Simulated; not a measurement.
Consider Nb in the bcc (W type) structure (space group Im-3m, No. 229; a = 3.310 Å). Axes: x, y, z lie along the cube axes.

Method: PBE, scalar-relativistic without spin-orbit coupling, earlier PAW set.

It is then changed as follows: a free-standing slab of 5 layers (5 atoms, 1 a layer) is cut normal to [110], with 15 Å of vacuum and the in-plane cell held at bulk.

Task: How does this affect the excess energy per area of both faces and change of the spacing d23 from its bulk value of 2.340 Å?

Result: The excess energy per area of both faces (slab less bulk energy over the cell's area: twice a surface energy) is 4.2 J/m² (uncertain by up to 0.1 J/m²); the change of the spacing d23 from its bulk value of 2.340 Å amounts to +0.1 %.

Slab and bulk use different k-meshes, which limits the precision of the excess energy. Stability against distortions was not tested. The final runs are not spin-polarised.
